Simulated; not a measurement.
A structure of NiAl (1 1 0) on alpha cristobalite (1 0 0) (film strained to the substrate, faces as cut) off equilibrium:

```xyz
64
Lattice="7.0988 0.0000 -0.0049 0.0000 5.0831 -0.0150 -2.9758 0.3466 25.8308" Properties=species:S:1:pos:R:3 pbc="T T T"
Si     5.1957     3.9847     3.8715
Si     1.7007     0.8294     1.1604
Si     3.4409     1.4561     3.6449
Si    -0.0311     3.4386     1.2972
O      5.9190     3.7158     2.4376
O      3.9161     2.9784     3.9722
O      2.9911     1.3095     2.0820
O      4.6785     0.4425     3.9492
O      1.2643     4.4089     1.7274
O      6.1637     3.7571     5.1461
O      0.4388     1.8576     1.5799
O      2.1723     1.1112     4.5972
Si     5.2173     4.0372     9.0480
Si     1.7312     0.9679     6.1562
Si     3.4745     1.4959     8.6437
Si    -0.0181     3.5166     6.4695
O     -0.8222     3.7609     7.8552
O      3.9506     3.0259     8.9101
O      3.0127     1.3239     7.0934
O      4.7099     0.4933     8.9636
O      1.2613     4.5202     6.4146
O      5.8792     3.8496    10.5181
O      0.4919     1.9742     6.4582
O      2.2017     1.1583     9.6008
Si     5.2936     4.1103    14.1583
Si     1.6751     0.9926    11.1274
Si     3.5252     1.5501    13.6363
Si    -0.0515     3.5342    11.6039
O     -0.5623     3.7005    13.1422
O      4.0301     3.1153    13.6852
O      2.8984     1.3511    12.1375
O      4.8439     0.5528    13.6820
O      1.2058     4.5389    11.3511
O      0.4235     1.9956    11.3772
Al    -1.0971     3.2834    16.5565
Al     3.6035     1.6205    16.6915
Al     1.2666     5.0142    16.6683
Ni    -1.1123     0.7525    16.7923
Ni     3.6344     4.1720    16.8016
Ni     1.2619     2.4752    16.8448
Al     4.8080     5.0309    18.7261
Al     2.4520     3.3660    18.7479
Al     0.0436     1.5920    18.7426
Ni     4.8293     2.4979    18.6618
Ni     2.4373     0.8199    18.7238
Ni     0.0426     4.1172    18.6510
Al     3.6256     1.7087    20.7075
Al     1.2171     5.0365    20.6759
Al    -1.1354     3.3407    20.7111
Ni     3.6242     4.2639    20.7691
Ni     1.2462     2.5027    20.7179
Ni    -1.1690     0.7943    20.7928
Al     2.4559     3.3985    22.7329
Al     0.0565     1.6781    22.7095
Al    -2.3352     5.0435    22.8630
Ni     2.4114     0.8521    22.6802
Ni     0.0682     4.2251    22.6836
Ni    -2.3074     2.5036    22.7677
Al     1.2559     5.0755    24.7225
Al    -1.0809     3.4480    24.7167
Al     3.5628     1.6304    24.7312
Ni     1.2457     2.5416    24.6162
Ni    -1.0457     0.9677    24.8064
Ni     3.5531     4.1331    24.9443
```

Calculation: PBE (plane waves to 420 eV, PAW). Spin–orbit coupling is left out; the runs are not spin-polarised. Its k-point mesh 4×5×1, Fermi–Dirac width 0.05 eV.

### Question
What forces act on the atoms (eV/Å, in the order given), and what is the pressure?

### Answer
| atom | Fx | Fy | Fz |
|---|---|---|---|
| Si1 | -0.124 | -0.018 | -0.173 |
| Si2 | -0.073 | 0.083 | 1.149 |
| Si3 | 0.115 | -0.002 | 0.078 |
| Si4 | -0.024 | -0.016 | 0.806 |
| O5 | 0.132 | -0.022 | -0.222 |
| O6 | 0.006 | -0.059 | -0.066 |
| O7 | -0.132 | -0.102 | -0.340 |
| O8 | 0.019 | -0.006 | -0.037 |
| O9 | -0.105 | 0.039 | -0.178 |
| O10 | 0.100 | -0.022 | 0.168 |
| O11 | 0.088 | -0.046 | -0.225 |
| O12 | -0.115 | -0.025 | 0.110 |
| Si13 | 0.071 | -0.038 | -0.150 |
| Si14 | -0.048 | 0.033 | -0.252 |
| Si15 | -0.014 | -0.041 | -0.051 |
| Si16 | -0.048 | 0.023 | -0.300 |
| O17 | -0.060 | -0.012 | 0.109 |
| O18 | -0.043 | 0.003 | -0.026 |
| O19 | 0.083 | 0.008 | 0.151 |
| O20 | 0.009 | 0.013 | 0.001 |
| O21 | 0.011 | -0.005 | 0.125 |
| O22 | -0.017 | 0.004 | 0.068 |
| O23 | -0.015 | -0.005 | 0.132 |
| O24 | -0.067 | -0.014 | 0.103 |
| Si25 | -0.291 | -0.242 | -0.771 |
| Si26 | -0.198 | -0.025 | -0.207 |
| Si27 | 0.739 | 0.189 | 0.445 |
| Si28 | -0.065 | 0.058 | -0.258 |
| O29 | -0.097 | 0.191 | 0.378 |
| O30 | 0.092 | 0.182 | 0.113 |
| O31 | -0.131 | -0.017 | 0.634 |
| O32 | 0.063 | -0.253 | 0.284 |
| O33 | 0.070 | 0.051 | 0.067 |
| O34 | 0.032 | -0.034 | 0.149 |
| Al35 | 0.086 | 0.100 | -0.246 |
| Al36 | -0.290 | -0.083 | -0.762 |
| Al37 | 0.083 | 0.052 | -0.112 |
| Ni38 | 0.064 | -0.025 | -0.111 |
| Ni39 | -0.064 | -0.005 | 0.051 |
| Ni40 | 0.020 | -0.097 | -0.294 |
| Al41 | -0.037 | -0.026 | -0.131 |
| Al42 | -0.011 | -0.047 | -0.206 |
| Al43 | 0.117 | 0.046 | -0.190 |
| Ni44 | -0.024 | 0.005 | 0.007 |
| Ni45 | -0.008 | 0.022 | 0.127 |
| Ni46 | -0.079 | 0.063 | 0.174 |
| Al47 | -0.022 | -0.070 | 0.069 |
| Al48 | 0.090 | 0.026 | -0.019 |
| Al49 | -0.009 | 0.035 | 0.081 |
| Ni50 | 0.037 | -0.026 | -0.173 |
| Ni51 | -0.047 | 0.083 | -0.023 |
| Ni52 | -0.014 | 0.001 | -0.197 |
| Al53 | -0.092 | -0.048 | 0.081 |
| Al54 | 0.000 | 0.029 | 0.059 |
| Al55 | 0.112 | 0.078 | -0.244 |
| Ni56 | 0.043 | -0.158 | 0.162 |
| Ni57 | -0.060 | 0.114 | 0.154 |
| Ni58 | -0.005 | 0.043 | -0.048 |
| Al59 | -0.048 | 0.027 | 0.496 |
| Al60 | -0.234 | -0.082 | 0.378 |
| Al61 | 0.245 | 0.153 | 0.704 |
| Ni62 | 0.001 | -0.011 | 0.095 |
| Ni63 | -0.026 | -0.213 | -0.908 |
| Ni64 | 0.209 | 0.142 | -0.785 |

Pressure: -1.67 GPa.
